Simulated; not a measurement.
Abridged output:

```
Pseudopotential: Hg, paw, valence charge 20
Pseudopotential: O, paw, valence charge 6
Crystal: 6 atoms, lattice volume = 113.334 Å³
Basis set: ecut = 420 eV, 2251 PW (Γ), exchange–correlation on 54×54×128 points (8 copies of the dense FFT grid, shifted against one another)
Bands: 45, of which v1, the nominal top of the filled ones, is band 39 counted from 1 (38 counted from 0)
Symmetry: 6 space group operations
k-points: 50 of 400 (time reversal used)
Functional: x = pbe(κ = 0.804, μ = 0.2195149727645171), c = pbe(β = 0.06672455060314922)
SCF iter   1: F=—  HF=-43137.123321 eV  |F-HF|=—  |Δ(HF+E_count)|=         —  Δρ=3.01e-3  dr2=2.81e-3  ethr=1.77e-3  ⟨swp⟩=6.2  Hψ=8051  notcnv=0  defer=2
SCF iter   2: F=—  HF=-43137.127439 eV  |F-HF|=—  |Δ(HF+E_count)|=   4.12e-3  Δρ=1.48e-3  dr2=6.90e-4  ethr=3.60e-6  ⟨swp⟩=2.6  Hψ=3997  notcnv=0  defer=6
SCF 1 converged in 8 iterations: F = -43137.127836 eV  dr2 = 2.92e-10
SCF converged after 8 iterations
Free energy (F): -43137.127836 eV
Internal energy: -43137.127836 eV  (E = F + TS)
E sigma→0 (E₀):  -43137.127836 eV
Entropy (-TS):   -0.000000 eV (-0.000 meV/atom)
Fermi energy:    8.980508 eV
--- Forces (eV/Å), atoms counted from 1 ---
  atom   1  Hg     0.00048929    -0.00000000     0.00000000
  atom   2  Hg    -0.00024464     0.00042373     0.00000000
  atom   3  Hg    -0.00024464    -0.00042373     0.00000000
  atom   4  O      0.00017114     0.00000000     0.00000000
  atom   5  O     -0.00008557     0.00014821    -0.00000000
  atom   6  O     -0.00008557    -0.00014821     0.00000000
--- Stress (GPa, compression-positive) ---
       -0.002770       0.000000       0.000000
        0.000000      -0.002770      -0.000000
        0.000000      -0.000000      -0.000784
  P = ⅓ Tr σ = -0.0021 GPa (-0.021 kbar)
```

Task: What was computed, and what are the main results?

Result: HgO, 6 atoms in the cell, with the program, PBE, PAW, cutoff 420 eV, no SOC. The last SCF converged to F = -43137.127836 eV, or -7189.5213 eV per atom, at a pressure of 0.00 GPa. The total energy compares only with runs of the same code, potentials and settings.

With Hg present, leaving out spin-orbit coupling can change the band edges. Stability against distortions was not tested. The cell was made from HgS by this change: S → O; the result is a model cell, its experimental status unchecked. No dispersion term is included, though the crystal is made of layers, chains or molecules, so its spacings can come out too wide.
